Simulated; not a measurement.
We look at the energy of the reaction as written. Reaction: cell B + P (black phosphorus) → cell A + Si (diamond). Negative: the products are lower in energy.

Cell A: a periodic stack of composition Ga4Si7P5, 3.32 g/cm³, strained in plane, with a, b and their angle held at those of Si (diamond, Fd-3m); spin state with PBE: run without spin, k-point mesh 12×12×2.
```
CELL_PARAMETERS angstrom
      3.83354     0.00000     0.00000
      0.00000     3.83354     0.00000
      0.00000     0.00000    21.44135
ATOMIC_POSITIONS crystal
  P  0.00000 0.00000 0.99557
  Ga 0.50000 0.00000 0.05976
  P  0.50000 0.50000 0.12272
  Ga 0.00000 0.50000 0.18663
  P  0.00000 0.00000 0.25030
  Ga 0.50000 0.00000 0.31398
  P  0.50000 0.50000 0.37789
  Ga 0.00000 0.50000 0.44084
  P  0.00000 0.00000 0.50504
  Si 0.50000 0.00000 0.56362
  Si 0.50000 0.50000 0.62516
  Si 0.00000 0.50000 0.68747
  Si 0.00000 0.00000 0.75030
  Si 0.50000 0.00000 0.81313
  Si 0.50000 0.50000 0.87544
  Si 0.00000 0.50000 0.93698
```

Cell B: a periodic stack of composition Ga4Si8P4, 3.26 g/cm³, strained in plane, with a, b and their angle held at those of Si (diamond, Fd-3m); spin state with PBE: run without spin, k-point mesh 12×12×2.
```
CELL_PARAMETERS angstrom
      3.83354     0.00000     0.00000
      0.00000     3.83354     0.00000
      0.00000     0.00000    21.76165
ATOMIC_POSITIONS crystal
  Ga 0.00000 0.00000 0.00072
  P  0.50000 0.00000 0.06458
  Ga 0.50000 0.50000 0.12675
  P  0.00000 0.50000 0.19083
  Ga 0.00000 0.00000 0.25252
  P  0.50000 0.00000 0.31665
  Ga 0.50000 0.50000 0.37795
  P  0.00000 0.50000 0.44208
  Si 0.00000 0.00000 0.50026
  Si 0.50000 0.00000 0.56130
  Si 0.50000 0.50000 0.62305
  Si 0.00000 0.50000 0.68509
  Si 0.00000 0.00000 0.74732
  Si 0.50000 0.00000 0.80954
  Si 0.50000 0.50000 0.87234
  Si 0.00000 0.50000 0.93384
```

Reference: Si (diamond, Fd-3m), 2 atoms in the cell, a perfect crystal on lattice vectors that match the other cells', k-point mesh 12×12×17 on the run's own vectors.

Reference: P (black phosphorus, Cmce), 4 atoms in the cell, k-point mesh 10×8×10 on the run's own vectors. Conventional cell: a = 3.323 Å, b = 10.194 Å, c = 4.161 Å, α = 90.00°, β = 90.00°, γ = 90.00°.

Computed with an electronic-structure code (plane waves, PAW), the program's default PAW set, cutoff 420 eV, 500 eV for r2SCAN. The structures are at rest with PBE+D3(BJ), within the held lattices; other levels are single points on them. Neutral cells; Fermi-Dirac smearing of at most 0.10 eV in the solids, energies taken to zero width. The lattices are those relaxed with PBE+D3(BJ) or held as stated, so at other levels the solids can be strained, which adds to the spread. A dispersion term (D3(BJ), or D4 for r2SCAN) was computed beside these levels and is taken off wherever the name lacks it. Nuclei at rest; no vibrational terms. Cells are local rest points, mostly with their start's symmetry. No correction for cell size. Cell A has symmetry P-4m2 and got no random move, so less symmetric positions, which may lie lower, weren't tried. Cell B has symmetry Pmm2 and got no random move, so less symmetric positions, which may lie lower, weren't tried.

Q: What value does r2SCAN+D4 give?

A: -0.44 eV, for cell B + P (black phosphorus) → cell A + Si (diamond).

Q: What do the other levels give, and how wide is the spread?

A: 
```csv
Level,value (eV),less r2SCAN+D4
PBE,-0.36,0.08
PBE+D3(BJ),-0.39,0.05
r2SCAN,-0.43,0.01
```

The levels span 0.08 eV, from r2SCAN+D4 (-0.44) to PBE (-0.36).

The program is an electronic-structure code.
